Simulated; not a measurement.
Co on the Si site in CoSi (P2_13). Calculation: PBE, PAW (plane waves to 420 eV), without spin polarisation and at a fixed cell. Magnetic states, which excess Co can bring about in CoSi, were not tried and may lie lower.

Input file:

Input:
```yaml
crystal:
  lattice:
    - [8.86081962, 0.0, 0.0]
    - [0.0, 8.86081962, 0.0]
    - [0.0, 0.0, 8.86081962]
  atoms:
    - { symbol: Co, position: [0.0725055, 0.0725055, 0.0725055] }
    - { symbol: Co, position: [0.1774945, 0.4274945, 0.3225055] }
    - { symbol: Co, position: [0.3225055, 0.1774945, 0.4274945] }
    - { symbol: Co, position: [0.4274945, 0.3225055, 0.1774945] }
    - { symbol: Co, position: [0.07841075, 0.17158925, 0.32841075] }
    - { symbol: Si, position: [0.17158925, 0.32841075, 0.07841075] }
    - { symbol: Si, position: [0.32841075, 0.07841075, 0.17158925] }
    - { symbol: Si, position: [0.42158925, 0.42158925, 0.42158925] }
    - { symbol: Co, position: [0.0725055, 0.0725055, 0.5725055] }
    - { symbol: Co, position: [0.1774945, 0.4274945, 0.8225055] }
    - { symbol: Co, position: [0.3225055, 0.1774945, 0.9274945] }
    - { symbol: Co, position: [0.4274945, 0.3225055, 0.6774945] }
    - { symbol: Si, position: [0.07841075, 0.17158925, 0.82841075] }
    - { symbol: Si, position: [0.17158925, 0.32841075, 0.57841075] }
    - { symbol: Si, position: [0.32841075, 0.07841075, 0.67158925] }
    - { symbol: Si, position: [0.42158925, 0.42158925, 0.92158925] }
    - { symbol: Co, position: [0.0725055, 0.5725055, 0.0725055] }
    - { symbol: Co, position: [0.1774945, 0.9274945, 0.3225055] }
    - { symbol: Co, position: [0.3225055, 0.6774945, 0.4274945] }
    - { symbol: Co, position: [0.4274945, 0.8225055, 0.1774945] }
    - { symbol: Si, position: [0.07841075, 0.67158925, 0.32841075] }
    - { symbol: Si, position: [0.17158925, 0.82841075, 0.07841075] }
    - { symbol: Si, position: [0.32841075, 0.57841075, 0.17158925] }
    - { symbol: Si, position: [0.42158925, 0.92158925, 0.42158925] }
    - { symbol: Co, position: [0.0725055, 0.5725055, 0.5725055] }
    - { symbol: Co, position: [0.1774945, 0.9274945, 0.8225055] }
    - { symbol: Co, position: [0.3225055, 0.6774945, 0.9274945] }
    - { symbol: Co, position: [0.4274945, 0.8225055, 0.6774945] }
    - { symbol: Si, position: [0.07841075, 0.67158925, 0.82841075] }
    - { symbol: Si, position: [0.17158925, 0.82841075, 0.57841075] }
    - { symbol: Si, position: [0.32841075, 0.57841075, 0.67158925] }
    - { symbol: Si, position: [0.42158925, 0.92158925, 0.92158925] }
    - { symbol: Co, position: [0.5725055, 0.0725055, 0.0725055] }
    - { symbol: Co, position: [0.6774945, 0.4274945, 0.3225055] }
    - { symbol: Co, position: [0.8225055, 0.1774945, 0.4274945] }
    - { symbol: Co, position: [0.9274945, 0.3225055, 0.1774945] }
    - { symbol: Si, position: [0.57841075, 0.17158925, 0.32841075] }
    - { symbol: Si, position: [0.67158925, 0.32841075, 0.07841075] }
    - { symbol: Si, position: [0.82841075, 0.07841075, 0.17158925] }
    - { symbol: Si, position: [0.92158925, 0.42158925, 0.42158925] }
    - { symbol: Co, position: [0.5725055, 0.0725055, 0.5725055] }
    - { symbol: Co, position: [0.6774945, 0.4274945, 0.8225055] }
    - { symbol: Co, position: [0.8225055, 0.1774945, 0.9274945] }
    - { symbol: Co, position: [0.9274945, 0.3225055, 0.6774945] }
    - { symbol: Si, position: [0.57841075, 0.17158925, 0.82841075] }
    - { symbol: Si, position: [0.67158925, 0.32841075, 0.57841075] }
    - { symbol: Si, position: [0.82841075, 0.07841075, 0.67158925] }
    - { symbol: Si, position: [0.92158925, 0.42158925, 0.92158925] }
    - { symbol: Co, position: [0.5725055, 0.5725055, 0.0725055] }
    - { symbol: Co, position: [0.6774945, 0.9274945, 0.3225055] }
    - { symbol: Co, position: [0.8225055, 0.6774945, 0.4274945] }
    - { symbol: Co, position: [0.9274945, 0.8225055, 0.1774945] }
    - { symbol: Si, position: [0.57841075, 0.67158925, 0.32841075] }
    - { symbol: Si, position: [0.67158925, 0.82841075, 0.07841075] }
    - { symbol: Si, position: [0.82841075, 0.57841075, 0.17158925] }
    - { symbol: Si, position: [0.92158925, 0.92158925, 0.42158925] }
    - { symbol: Co, position: [0.5725055, 0.5725055, 0.5725055] }
    - { symbol: Co, position: [0.6774945, 0.9274945, 0.8225055] }
    - { symbol: Co, position: [0.8225055, 0.6774945, 0.9274945] }
    - { symbol: Co, position: [0.9274945, 0.8225055, 0.6774945] }
    - { symbol: Si, position: [0.57841075, 0.67158925, 0.82841075] }
    - { symbol: Si, position: [0.67158925, 0.82841075, 0.57841075] }
    - { symbol: Si, position: [0.82841075, 0.57841075, 0.67158925] }
    - { symbol: Si, position: [0.92158925, 0.92158925, 0.92158925] }
  host:
    repeats: [2, 2, 2]
    atoms:
      - { symbol: Co, position: [0.145011, 0.145011, 0.145011] }
      - { symbol: Co, position: [0.354989, 0.854989, 0.645011] }
      - { symbol: Co, position: [0.645011, 0.354989, 0.854989] }
      - { symbol: Co, position: [0.854989, 0.645011, 0.354989] }
      - { symbol: Si, position: [0.1568215, 0.3431785, 0.6568215] }
      - { symbol: Si, position: [0.3431785, 0.6568215, 0.1568215] }
      - { symbol: Si, position: [0.6568215, 0.1568215, 0.3431785] }
      - { symbol: Si, position: [0.8431785, 0.8431785, 0.8431785] }
basis:
  ecutwfc: 420
  ecutrho_ratio: 4
  xc_grid: 2
kpoints:
  mp_grid: { grid: [4, 4, 4], shift: [0.5, 0.5, 0.5] }
hamiltonian:
  xc: pbe
  dispersion: none
  pseudopotentials: { kind: paw }
scf:
  n_extra_bands: 78
  occupations: { method: fermi_dirac, width: 0.05 }
relax:
  f_tol: 0.02
  max_steps: 90
checkpoint:
  write: qp0m0.run
  write_every: 1000
output:
  forces: true
```

Program output, shortened and rounded:

```
Relaxation: its limit of steps is 90 (relax.max_steps)
WARN dft: RAYON_NUM_THREADS=8 ignored (pool sized by the plan → 8); use --threads N
Pseudopotentials: kind: paw
Pseudopotential: Co, paw, valence charge 17
Pseudopotential: Si, paw, valence charge 4
Functional definition: PBE
Crystal: 64 atoms, lattice volume = 695.699 Å³
Basis set: ecut = 420 eV, 13613 PW (Γ), exchange–correlation on 120×120×120 points (8 copies of the dense FFT grid, shifted against one another)
Bands: 421, of which v1, the nominal top of the filled ones, is band 343 counted from 1 (342 counted from 0)
Symmetry: 3 space group operations
Space group: R3 (ITA 146), of the structure as read, at distance tolerance 8.9e-5 Å
k-points: 12 of 64 (time reversal used)
Initial density: superposition of atomic densities (neutral atoms: chi_scale 0, normalization atom), corrected by the library's trained network
Initial wavefunctions: pseudopotential atomic-orbital guess
Eigensolver: davidson
Functional: x = pbe(κ = 0.804, μ = 0.219515), c = pbe(β = 0.066725)
SCF iter   1: F=—  HF=-188909.275529 eV  |F-HF|=—  |Δ(HF+E_count)|=         —  Δρ=1.08e-2  dr2=5.38e-1  ethr=1.77e-3  ⟨swp⟩=6.0  Hψ=19265  notcnv=0  defer=88
all-band conjugate gradients solve this SCF's bands
preconditioner: auto → Kerker (q_TF=auto, 2.721 Å⁻¹)
SCF iter   2: F=—  HF=-188909.235235 eV  |F-HF|=—  |Δ(HF+E_count)|=   4.03e-2  Δρ=4.11e-3  dr2=1.07e-1  ethr=7.86e-5  ⟨swp⟩=1.0  Hψ=5820  notcnv=0  defer=507
SCF iter   3: F=—  HF=-188909.230992 eV  |F-HF|=—  |Δ(HF+E_count)|=   4.24e-3  Δρ=1.40e-3  dr2=1.93e-2  ethr=1.56e-5  ⟨swp⟩=1.0  Hψ=4358  notcnv=0  defer=507
SCF iter   4: F=—  HF=-188909.230380 eV  |F-HF|=—  |Δ(HF+E_count)|=   6.11e-4  Δρ=5.87e-4  dr2=3.02e-3  ethr=2.82e-6  ⟨swp⟩=1.8  Hψ=4380  notcnv=0  defer=507
SCF iter   5: F=—  HF=-188909.231379 eV  |F-HF|=—  |Δ(HF+E_count)|=   9.99e-4  Δρ=1.69e-4  dr2=5.55e-4  ethr=4.42e-7  ⟨swp⟩=2.8  Hψ=7815  notcnv=0  defer=507
SCF iter   6: F=—  HF=-188909.231317 eV  |F-HF|=—  |Δ(HF+E_count)|=   6.24e-5  Δρ=6.57e-5  dr2=5.75e-5  ethr=8.11e-8  ⟨swp⟩=2.6  Hψ=8017  notcnv=0  defer=507
SCF iter   7: F=—  HF=-188909.231312 eV  |F-HF|=—  |Δ(HF+E_count)|=   4.28e-6  Δρ=3.65e-5  dr2=1.81e-5  ethr=1.46e-9  ⟨swp⟩=3.1  Hψ=13371  notcnv=0
SCF iter   8: F=-188909.231309 eV  HF=-188909.231312 eV  |F-HF|=2.66e-6  |Δ(HF+E_count)|=   5.81e-7  Δρ=1.69e-5  dr2=2.70e-6  ethr=1.46e-9  ⟨swp⟩=3.0  Hψ=13325  notcnv=0
SCF 1 converged in 8 iterations: F = -188909.231309 eV  dr2 = 2.70e-6
relax step   1: F+E_penalty+E_count = -188909.23130902 eV  Δ(F+E_penalty+E_count) = +0.000e0 eV  max|allowed force component| = 8.260e-1 eV/Å  Δτ_max = 0.0000 Å  (8 SCF iters, dr2 threshold 1.00e-5 eV, accepted)
relax step   2: F+E_penalty+E_count = -188909.47039803 eV  Δ(F+E_penalty+E_count) = -2.391e-1 eV  max|allowed force component| = 5.587e-1 eV/Å  Δτ_max = 0.0455 Å  (6 SCF iters, dr2 threshold 4.26e-5 eV, accepted)
relax step   3: F+E_penalty+E_count = -188909.75595176 eV  Δ(F+E_penalty+E_count) = -2.856e-1 eV  max|allowed force component| = 1.066e-1 eV/Å  Δτ_max = 0.1177 Å  (8 SCF iters, dr2 threshold 1.95e-5 eV, accepted)
relax step   4: F+E_penalty+E_count = -188909.76883308 eV  Δ(F+E_penalty+E_count) = -1.288e-2 eV  max|allowed force component| = 4.137e-2 eV/Å  Δτ_max = 0.0171 Å  (8 SCF iters, dr2 threshold 7.11e-7 eV, accepted)
relax step   5: F+E_penalty+E_count = -188909.77051013 eV  Δ(F+E_penalty+E_count) = -1.677e-3 eV  max|allowed force component| = 4.838e-3 eV/Å  Δτ_max = 0.0057 Å  (7 SCF iters, accepted)
the relaxation is at rest under the 3 symmetry operations that the run kept from its start: a minimum is not shown …
SCF converged after 7 iterations
Free energy (F): -188909.770510 eV
Harris-Foulkes:  -188909.770510 eV  (|F-HF|=4.02e-8)
Internal energy: -188909.473101 eV  (E = F + TS)
E sigma→0 (E₀):  -188909.621805 eV
Entropy (-TS):   -0.297410 eV (-4.647 meV/atom)
Fermi energy:    16.722743 eV
--- Per-component energies (eV) ---
  E_band       = -7851.057752
  E_kinetic    = 16494.192407
  E_local      = -117021.532975  (includes V_loc(G=0)·N_el)
  E_nonlocal   = 15798.620761
  E_hartree    = 50773.510325
  E_xc         = -7058.961301
  E_vxc        = -8359.838005  (∫ρ·V_xc dr)
  E_paw        = -65949.652252  (= ΣΔE_a)
  E_vpaw       = -16309.517245  (= ΣTr[D̂ρ^β])
  E_aug_tail   = 0.002918  (compensation charges beyond the density's cutoff)
  E_ewald      = -81945.652983
  E_smearing   = -0.297410  (= −TS)
  E_closure    = 0.000000  (closes the sum)
  Σ components = -188909.770510   (vs F -188909.770510, Δ=0.00e0)
  [band-id]    e_kinetic+e_local+e_nonlocal+2·e_hartree+e_vxc+e_vpaw+e_augmentation_tail = -7851.051489   (vs E_band -7851.057752, Δ=6.26e-3)
--- Forces (eV/Å), atoms counted from 1 ---
  atom   1  Co     0.00446575     0.00097082     0.00119866
  atom   2  Co    -0.00097082    -0.00119866     0.00446575
  atom   3  Co    -0.00087475     0.00005679    -0.00229402
  atom   4  Co     0.00255226    -0.00065796     0.00174713
  atom   5  Co    -0.00418400     0.00418400    -0.00418400
  atom   6  Si     0.00080437    -0.00054061    -0.00176734
  atom   7  Si    -0.00020261     0.00076631    -0.00159146
  atom   8  Si    -0.00016171    -0.00145272     0.00010463
  atom   9  Co    -0.00005679     0.00229402    -0.00087475
  atom  10  Co     0.00132378    -0.00348268    -0.00079062
  atom  11  Co    -0.00341643     0.00483845    -0.00055815
  atom  12  Co    -0.00222437    -0.00044822    -0.00024682
  atom  13  Si     0.00045607    -0.00152288    -0.00065165
  atom  14  Si    -0.00076631     0.00159146    -0.00020261
  atom  15  Si     0.00073686    -0.00085534     0.00169872
  atom  16  Si     0.00032829     0.00096040    -0.00001607
  atom  17  Co    -0.00049213    -0.00297796    -0.00098888
  atom  18  Co    -0.00229402     0.00087475    -0.00005679
  atom  19  Co     0.00266699    -0.00250560    -0.00093922
  atom  20  Co    -0.00024682     0.00222437     0.00044822
  atom  21  Si     0.00152288     0.00065165     0.00045607
  atom  22  Si     0.00010463     0.00016171     0.00145272
  atom  23  Si     0.00130231     0.00062383    -0.00112340
  atom  24  Si     0.00169872    -0.00073686     0.00085534
  atom  25  Co    -0.00483845     0.00055815    -0.00341643
  atom  26  Co    -0.00093922    -0.00266699     0.00250560
  atom  27  Co    -0.00333048    -0.00034082    -0.00182244
  atom  28  Co    -0.00065151     0.00065151    -0.00065151
  atom  29  Si     0.00189380     0.00087442    -0.00150699
  atom  30  Si     0.00085534    -0.00169872     0.00073686
  atom  31  Si     0.00296813     0.00042033     0.00081056
  atom  32  Si     0.00081056    -0.00296813    -0.00042033
  atom  33  Co    -0.00079062    -0.00132378     0.00348268
  atom  34  Co     0.00297796     0.00098888    -0.00049213
  atom  35  Co     0.00119866    -0.00446575    -0.00097082
  atom  36  Co    -0.00059550     0.00059550    -0.00059550
  atom  37  Si    -0.00065165    -0.00045607     0.00152288
  atom  38  Si     0.00123810     0.00162381    -0.00076755
  atom  39  Si    -0.00176734    -0.00080437     0.00054061
  atom  40  Si     0.00054061     0.00176734     0.00080437
  atom  41  Co     0.00250560     0.00093922     0.00266699
  atom  42  Co     0.00069420    -0.00209308     0.00025596
  atom  43  Co    -0.00098888     0.00049213     0.00297796
  atom  44  Co     0.00065796    -0.00174713     0.00255226
  atom  45  Si    -0.00150699    -0.00189380    -0.00087442
  atom  46  Si    -0.00062383     0.00112340     0.00130231
  atom  47  Si     0.00145272    -0.00010463    -0.00016171
  atom  48  Si    -0.00162381     0.00076755     0.00123810
  atom  49  Co     0.00025596    -0.00069420     0.00209308
  atom  50  Co    -0.00055815     0.00341643    -0.00483845
  atom  51  Co     0.00348268     0.00079062     0.00132378
  atom  52  Co     0.00174713    -0.00255226     0.00065796
  atom  53  Si    -0.00087442     0.00150699     0.00189380
  atom  54  Si    -0.00001607    -0.00032829    -0.00096040
  atom  55  Si    -0.00076755    -0.00123810    -0.00162381
  atom  56  Si    -0.00159146     0.00020261    -0.00076631
  atom  57  Co     0.00034082     0.00182244    -0.00333048
  atom  58  Co    -0.00182244     0.00333048     0.00034082
  atom  59  Co     0.00209308    -0.00025596     0.00069420
  atom  60  Co     0.00044822     0.00024682    -0.00222437
  atom  61  Si    -0.00179073     0.00179073    -0.00179073
  atom  62  Si    -0.00042033    -0.00081056     0.00296813
  atom  63  Si    -0.00096040     0.00001607     0.00032829
  atom  64  Si    -0.00112340    -0.00130231    -0.00062383
  max |Σ_I F_I| component: 3.94e-7 eV/Å
--- Band table ---
  band table: none
--- Relaxed structure (5 steps of the walk, 5 accepted, 0 SCFs on fresh bases) ---
  F+E_penalty+E_count = -188909.77051013 eV   max|allowed force component| = 4.838e-3 eV/Å
  atoms:
    - { symbol: Co, position: [0.072013, 0.067599, 0.064437] }
    - { symbol: Co, position: [0.182401, 0.435563, 0.322013] }
    - { symbol: Co, position: [0.332314, 0.173661, 0.430138] }
    - { symbol: Co, position: [0.427452, 0.323591, 0.178473] }
    - { symbol: Co, position: [0.076405, 0.173595, 0.326405] }
    - { symbol: Si, position: [0.165948, 0.321530, 0.089448] }
    - { symbol: Si, position: [0.317619, 0.082869, 0.178533] }
    - { symbol: Si, position: [0.422993, 0.421397, 0.422677] }
    - { symbol: Co, position: [0.076339, 0.069862, 0.582314] }
    - { symbol: Co, position: [0.176933, 0.424988, 0.818422] }
    - { symbol: Co, position: [0.321012, 0.179296, 0.930148] }
    - { symbol: Co, position: [0.427863, 0.321514, 0.677621] }
    - { symbol: Si, position: [0.078758, 0.172115, 0.827833] }
    - { symbol: Si, position: [0.167131, 0.321467, 0.567619] }
    - { symbol: Si, position: [0.329553, 0.078252, 0.673550] }
    - { symbol: Si, position: [0.418946, 0.421433, 0.921913] }
    - { symbol: Co, position: [0.073561, 0.572363, 0.070515] }
    - { symbol: Co, position: [0.180138, 0.917686, 0.326339] }
    - { symbol: Co, position: [0.324184, 0.677238, 0.429494] }
    - { symbol: Co, position: [0.427621, 0.822137, 0.178486] }
    - { symbol: Si, position: [0.077885, 0.672167, 0.328758] }
    - { symbol: Si, position: [0.172677, 0.827007, 0.078603] }
    - { symbol: Si, position: [0.328989, 0.579094, 0.169381] }
    - { symbol: Si, position: [0.423550, 0.920447, 0.421748] }
    - { symbol: Co, position: [0.070704, 0.569852, 0.571012] }
    - { symbol: Co, position: [0.179494, 0.925816, 0.822762] }
    - { symbol: Co, position: [0.321719, 0.677121, 0.925928] }
    - { symbol: Co, position: [0.428851, 0.821149, 0.678851] }
    - { symbol: Si, position: [0.077851, 0.669300, 0.827307] }
    - { symbol: Si, position: [0.171748, 0.826450, 0.579553] }
    - { symbol: Si, position: [0.327931, 0.576164, 0.670756] }
    - { symbol: Si, position: [0.420756, 0.922069, 0.923836] }
    - { symbol: Co, position: [0.568422, 0.073067, 0.075012] }
    - { symbol: Co, position: [0.677637, 0.429485, 0.323561] }
    - { symbol: Co, position: [0.814437, 0.177987, 0.432401] }
    - { symbol: Co, position: [0.917351, 0.332649, 0.167351] }
    - { symbol: Si, position: [0.577833, 0.171242, 0.327885] }
    - { symbol: Si, position: [0.669932, 0.329811, 0.077601] }
    - { symbol: Si, position: [0.839448, 0.084052, 0.178470] }
    - { symbol: Si, position: [0.928470, 0.410552, 0.415948] }
    - { symbol: Co, position: [0.572762, 0.070506, 0.574184] }
    - { symbol: Co, position: [0.676354, 0.428957, 0.821393] }
    - { symbol: Co, position: [0.820515, 0.176439, 0.927637] }
    - { symbol: Co, position: [0.926409, 0.321527, 0.677452] }
    - { symbol: Si, position: [0.577307, 0.172149, 0.830700] }
    - { symbol: Si, position: [0.670906, 0.330619, 0.578989] }
    - { symbol: Si, position: [0.828603, 0.077323, 0.672993] }
    - { symbol: Si, position: [0.920189, 0.422399, 0.919932] }
    - { symbol: Co, position: [0.571393, 0.573646, 0.071043] }
    - { symbol: Co, position: [0.680148, 0.928988, 0.320704] }
    - { symbol: Co, position: [0.825012, 0.681578, 0.426933] }
    - { symbol: Co, position: [0.928473, 0.822548, 0.176409] }
    - { symbol: Si, position: [0.580700, 0.672693, 0.327851] }
    - { symbol: Si, position: [0.671913, 0.831054, 0.078567] }
    - { symbol: Si, position: [0.827601, 0.580068, 0.170189] }
    - { symbol: Si, position: [0.928533, 0.932381, 0.417131] }
    - { symbol: Co, position: [0.572879, 0.574072, 0.571719] }
    - { symbol: Co, position: [0.675928, 0.928281, 0.822879] }
    - { symbol: Co, position: [0.821043, 0.678607, 0.926354] }
    - { symbol: Co, position: [0.928486, 0.822379, 0.677863] }
    - { symbol: Si, position: [0.578193, 0.671807, 0.828193] }
    - { symbol: Si, position: [0.673836, 0.829244, 0.577931] }
    - { symbol: Si, position: [0.828567, 0.578087, 0.668946] }
    - { symbol: Si, position: [0.919381, 0.921011, 0.920906] }
```
